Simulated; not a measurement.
**Cs2SnI6: point defects**

Consider an 18-atom supercell of Cs2SnI6 (space group Fm-3m, No. 225; a = 11.550 Å) at its relaxed geometry.

One neutral defect a cell, atoms relaxed at fixed cell.

Computed with an electronic-structure code, PBEsol, PAW, cutoff 420 eV, no spin-orbit coupling.

```tsv
variant	largest displacement of a host atom from its site in the perfect cell	energy gained by relaxation	pressure
perfect supercell	–	–	0.0 GPa
Sb on a Sn site	(withheld)	–	-0.1 GPa
Mo on a Sn site, symmetric start	0.14 Å	0.43 eV	-0.4 GPa
I on a Sn site (antisite), symmetric start	0.20 Å	0.35 eV	-0.1 GPa
I on a Cs site (antisite), symmetric start	0.04 Å	0.00 eV	-0.5 GPa
```

**Question.** Complete the table.

**Answer.** 
- Sb on a Sn site, largest displacement of a host atom from its site in the perfect cell: 0.05 Å

In so small a cell the defect repeats every few ångströms: this is an ordered compound, not a dilute defect. Defects with a symmetric start kept the site's symmetry and may sit on a saddle; the others started slightly shaken. The final runs are not spin-polarised, though Mo on a Sn site (Mo(IV), d²) should carry a moment, so its row may not describe the ground state. PBEsol gives the perfect crystal no gap, whereas real Cs2SnI6 is a semiconductor.
